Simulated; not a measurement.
Start of a relaxation of (ZnSe)2/(CdSe)16 wurtzite (0001) superlattice on CdSe (ZnSe held in this type, which need not be the stable form):

```
CELL_PARAMETERS angstrom
      4.38280     0.00000     0.00000
     -2.19140     3.79562     0.00000
      0.00000     0.00000    63.47560
ATOMIC_POSITIONS crystal
  Zn 0.33333 0.66667 0.00000
  Se 0.33333 0.66667 0.03694
  Zn 0.66667 0.33333 0.04913
  Se 0.66667 0.33333 0.08607
  Cd 0.33333 0.66667 0.10005
  Se 0.33333 0.66667 0.14243
  Cd 0.66667 0.33333 0.15641
  Se 0.66667 0.33333 0.19879
  Cd 0.33333 0.66667 0.21276
  Se 0.33333 0.66667 0.25515
  Cd 0.66667 0.33333 0.26912
  Se 0.66667 0.33333 0.31151
  Cd 0.33333 0.66667 0.32548
  Se 0.33333 0.66667 0.36787
  Cd 0.66667 0.33333 0.38184
  Se 0.66667 0.33333 0.42422
  Cd 0.33333 0.66667 0.43820
  Se 0.33333 0.66667 0.48058
  Cd 0.66667 0.33333 0.49456
  Se 0.66667 0.33333 0.53694
  Cd 0.33333 0.66667 0.55092
  Se 0.33333 0.66667 0.59330
  Cd 0.66667 0.33333 0.60728
  Se 0.66667 0.33333 0.64966
  Cd 0.33333 0.66667 0.66364
  Se 0.33333 0.66667 0.70602
  Cd 0.66667 0.33333 0.72000
  Se 0.66667 0.33333 0.76238
  Cd 0.33333 0.66667 0.77636
  Se 0.33333 0.66667 0.81874
  Cd 0.66667 0.33333 0.83272
  Se 0.66667 0.33333 0.87510
  Cd 0.33333 0.66667 0.88908
  Se 0.33333 0.66667 0.93146
  Cd 0.66667 0.33333 0.94543
  Se 0.66667 0.33333 0.98782
```

These are PBE (plane waves to 420 eV, PAW) values and carry that method's errors. No spin–orbit coupling. Its k-point mesh 6×6×1, Fermi–Dirac width 0.01 eV.

Held fixed: cell quantities a, b, angles; free forces relaxed under 0.02 eV/Å.

Q: What does it relax into, and how much energy is released?

A: The energy falls by 0.139 eV, and the end has space group P3m1, which the start had and the run cannot lower.

```
CELL_PARAMETERS angstrom
      4.38280     0.00000     0.00000
     -2.19140     3.79562     0.00000
      0.00000     0.00000    63.58351
ATOMIC_POSITIONS crystal
  Zn 0.33333 0.66667 0.99797
  Se 0.33333 0.66667 0.03720
  Zn 0.66667 0.33333 0.04779
  Se 0.66667 0.33333 0.08699
  Cd 0.33333 0.66667 0.10091
  Se 0.33333 0.66667 0.14315
  Cd 0.66667 0.33333 0.15717
  Se 0.66667 0.33333 0.19941
  Cd 0.33333 0.66667 0.21343
  Se 0.33333 0.66667 0.25566
  Cd 0.66667 0.33333 0.26968
  Se 0.66667 0.33333 0.31192
  Cd 0.33333 0.66667 0.32594
  Se 0.33333 0.66667 0.36818
  Cd 0.66667 0.33333 0.38220
  Se 0.66667 0.33333 0.42444
  Cd 0.33333 0.66667 0.43847
  Se 0.33333 0.66667 0.48071
  Cd 0.66667 0.33333 0.49474
  Se 0.66667 0.33333 0.53698
  Cd 0.33333 0.66667 0.55101
  Se 0.33333 0.66667 0.59325
  Cd 0.66667 0.33333 0.60728
  Se 0.66667 0.33333 0.64952
  Cd 0.33333 0.66667 0.66355
  Se 0.33333 0.66667 0.70579
  Cd 0.66667 0.33333 0.71981
  Se 0.66667 0.33333 0.76205
  Cd 0.33333 0.66667 0.77607
  Se 0.33333 0.66667 0.81831
  Cd 0.66667 0.33333 0.83232
  Se 0.66667 0.33333 0.87456
  Cd 0.33333 0.66667 0.88857
  Se 0.33333 0.66667 0.93081
  Cd 0.66667 0.33333 0.94488
  Se 0.66667 0.33333 0.98723
```
